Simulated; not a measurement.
Structures of equal composition on the (115) surface of silicon: 2 pairs of surface atoms bonded, H on all but both atoms of one pair (paired Si at depth 0.0 Å); 2 pairs of surface atoms bonded, H on all but both atoms of one pair (paired Si at depth 1.1 Å). Pairs are counted in a 2x1 cell, which holds two of the 1x1 cells that energies are given for. The slabs share one bottom face, and each structure is named by its start. These are constructed structures in small cells; real faces may alloy, dewet or reconstruct in larger ones, and not all known structures of the face are among them. Slabs of about 16 Å, Fermi-Dirac smearing of 0.025 eV. Bottom of the slabs: built like the top, H on every dangling bond, free. Relaxed from the named starts with such symmetry as they have, on meshes of like density; energies extrapolated to zero smearing; spin only where a row says so; no spin-orbit coupling, no U. Brackets mark spin-polarised runs, whose order is one that fits the cell. Where a second, spin-polarised start was run, the lower counts.

All values below come from PBE (plane waves to 420 eV, PAW).

Problem. Put the candidates in order of energy per 1x1 cell, lowest first, for PBE.

Solution. 2 pairs of surface atoms bonded, H on all but both atoms of one pair (paired Si at depth 1.1 Å) (0.000 eV [spin start, no net moment], gap 0.73 eV on the mesh), 2 pairs of surface atoms bonded, H on all but both atoms of one pair (paired Si at depth 0.0 Å) (0.012 eV, gap 0.80 eV on the mesh)
